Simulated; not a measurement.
Here is the system:

End structure of H on the unreconstructed (100) surface of rock-salt YN (top plane N + Y), one in a 2x2 cell, started at the site 'top N':

```yaml
crystal:
  lattice:
    - [6.93821, 0.00000, 0.00000]
    - [0.00000, 6.93821, 0.00000]
    - [0.00000, 0.00000, 26.50000]
  atoms:
    - { symbol: N, position: [0.00000, 0.00000, 0.36517] }
    - { symbol: N, position: [0.00000, 0.50000, 0.36517] }
    - { symbol: N, position: [0.50000, 0.00000, 0.36517] }
    - { symbol: N, position: [0.50000, 0.50000, 0.36517] }
    - { symbol: Y, position: [0.25000, 0.25000, 0.36358] }
    - { symbol: Y, position: [0.25000, 0.75000, 0.36358] }
    - { symbol: Y, position: [0.75000, 0.25000, 0.36358] }
    - { symbol: Y, position: [0.75000, 0.75000, 0.36358] }
    - { symbol: N, position: [0.25000, 0.25000, 0.45255] }
    - { symbol: N, position: [0.25000, 0.75000, 0.45255] }
    - { symbol: N, position: [0.75000, 0.25000, 0.45255] }
    - { symbol: N, position: [0.75000, 0.75000, 0.45255] }
    - { symbol: Y, position: [0.00000, 0.00000, 0.45359] }
    - { symbol: Y, position: [0.00000, 0.50000, 0.45359] }
    - { symbol: Y, position: [0.50000, 0.00000, 0.45359] }
    - { symbol: Y, position: [0.50000, 0.50000, 0.45359] }
    - { symbol: N, position: [0.00129, 0.00129, 0.54842] }
    - { symbol: N, position: [0.00129, 0.49871, 0.54842] }
    - { symbol: N, position: [0.49871, 0.00129, 0.54842] }
    - { symbol: N, position: [0.49871, 0.49871, 0.54842] }
    - { symbol: Y, position: [0.25000, 0.25000, 0.54468] }
    - { symbol: Y, position: [0.25000, 0.75000, 0.54556] }
    - { symbol: Y, position: [0.75000, 0.25000, 0.54556] }
    - { symbol: Y, position: [0.75000, 0.75000, 0.54403] }
    - { symbol: N, position: [0.25000, 0.25000, 0.63991] }
    - { symbol: N, position: [0.25000, 0.75000, 0.63594] }
    - { symbol: N, position: [0.75000, 0.25000, 0.63594] }
    - { symbol: N, position: [0.75000, 0.75000, 0.63485] }
    - { symbol: Y, position: [0.99342, 0.99342, 0.63497] }
    - { symbol: Y, position: [0.99342, 0.50658, 0.63497] }
    - { symbol: Y, position: [0.50658, 0.99342, 0.63497] }
    - { symbol: Y, position: [0.50658, 0.50658, 0.63497] }
    - { symbol: H, position: [0.25000, 0.25000, 0.67923] }
```

Slab: 33 atoms, 7.2 Å thick at the start under the adsorbate (thin: gaps and levels are the slab's own); k 3x3x1, smearing 0.01 eV, dipole-corrected; 16 atoms held, the rest relaxed; start symmetry kept, larger cells not searched; spin-polarised, no spin-orbit, no U, no dispersion correction. The slab shows no gap on its mesh. The starting moment vanished.

A negative adsorption energy means binding.

Question: Predict how far the top vacuum level, measured from the bottom face's vacuum level, shifts from its value on the same slab when clean, from PBE.

Answer: -0.61 eV

Question: What is the computed adsorption energy against ½ H2(g) (PBE)?

Answer: -0.23 eV

Question: Predict the work function of the top face from PBE.

Answer: 1.50 eV
